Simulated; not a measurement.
The reference is BeSe in the zinc blende structure (space group F-43m, No. 216; a = 5.129 Å).

Structures relaxed with DFT with PBEsol, PAW potentials and a 420 eV plane-wave cutoff, without spin-orbit coupling, earlier PAW set.

Base:

Simulated powder pattern, Cu Kα1, λ = 1.54056 Å (kinematic, ideal powder, no thermal factors, no anomalous dispersion; the 14 strongest lines at most, above 2 %, up to 2θ = 90°):

| 2θ (°) | I/Imax (%) | hkl |
|---|---|---|
| 30.16 | 100 | (111) |
| 34.96 | 42 | (200) |
| 50.28 | 40 | (220) |
| 59.75 | 41 | (311) |
| 62.70 | 10 | (222) |
| 73.85 | 6.4 | (400) |
| 81.79 | 17 | (331) |
| 84.39 | 13 | (420) |

The change: full substitution Be → Li, then cell and atoms are relaxed.

### Question
How do the reflections move or split?

### Answer

Simulated powder pattern, Cu Kα1, λ = 1.54056 Å (kinematic, ideal powder, no thermal factors, no anomalous dispersion; the 14 strongest lines at most, above 2 %, up to 2θ = 90°):

```tsv
2θ (°)	I/Imax (%)	hkl
27.26	100	(111)
31.57	44	(200)
45.26	41	(220)
53.64	44	(311)
56.23	11	(222)
65.93	6.7	(400)
72.73	18	(331)
74.94	14	(420)
83.58	14	(422)
89.96	14	(511)
```

The indices refer to each structure's own conventional cell; one index is shown for lines that coincide.

Stability against distortions was not tested. As relaxed here, LiSe is a hypothetical phase, not in the database extracts checked. The final runs are not spin-polarised. An odd electron count without spin: LiSe.
